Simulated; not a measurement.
# What H interstitial (started 2.33 Å from the nearest host atom), symmetric start does to NiSi2

The reference is a 9-atom supercell of NiSi₂ (space group Fm-3m, No. 225; a = 5.390 Å; non-magnetic) at its relaxed geometry.

Modification: one H atom is added in an open site, starting 2.33 Å from the nearest host atom, atoms relaxed at fixed cell.

All numbers come from PBEsol, no SOC. Settings: 11×11×11 k-points, 0.05 eV Fermi–Dirac smearing.

```csv
quantity,base,changed,shift
pressure,0.0 GPa,0.4 GPa,+0.4 GPa
largest displacement of a host atom from its site in the perfect cell,–,0.07 Å,–
```

Cost of the whole job for the changed cell (relaxation, final SCF and bands): roughly 9 core-minutes.

The magnetic state is the one reached from the starting moments; the real material's order can differ, and small cells can't hold many antiferromagnetic ones. The cell is small, so the values are those of an ordered compound at a high defect concentration; dilute-limit values will differ. The defect started on the symmetric site and kept its symmetry, so it may sit on a saddle. Starting moments died away, wholly or in part, for H interstitial (started 2.33 Å from the nearest host atom) and the base; another magnetic solution may exist. Spin-polarised in the final run: H interstitial (started 2.33 Å from the nearest host atom); the other runs are not. The defect cell is spin-polarised and ends with 0.0 μB.
